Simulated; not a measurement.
**MoN, pressure series**

Base system: MoN in the rock salt structure (space group Fm-3m, No. 225; a = 4.336 Å; a model cell, its experimental status unchecked).

Cell and atoms are relaxed at each pressure.

Levels (PAW): PBE (420 eV, no SOC); PBEsol (420 eV, spin-orbit coupling left out).

The base cell above is that of PBE; each level relaxes its own structures.

| case | lattice parameter a, PBE | lattice parameter a, PBEsol |
|---|---|---|
| pressure −2 GPa | 4.345 Å | 4.301 Å |
| pressure −1 GPa | 4.340 Å | … |
| pressure 0.3 GPa | 4.334 Å | 4.292 Å |
| pressure 0.7 GPa | 4.333 Å | 4.290 Å |
| pressure 1.5 GPa | 4.329 Å | … |
| pressure 3 GPa | 4.323 Å | … |
| pressure 5 GPa | 4.314 Å | … |
| pressure 7.5 GPa | 4.304 Å | 4.264 Å |
| pressure 10 GPa | 4.294 Å | 4.255 Å |

Complete the table.


- pressure −1 GPa, lattice parameter a, PBEsol: 4.297 Å
- pressure 1.5 GPa, lattice parameter a, PBEsol: 4.287 Å
- pressure 3 GPa, lattice parameter a, PBEsol: 4.281 Å
- pressure 5 GPa, lattice parameter a, PBEsol: 4.273 Å

PBE lies above PBEsol in every row, by 0.039 Å to 0.044 Å. They put the cases in the same order.

Load acts through the strain it causes; cell and atoms are relaxed under it. No phonon test of stability was made. Competing high-pressure phases were not computed. All final runs are without spin polarisation. An odd electron count without spin: MoN.
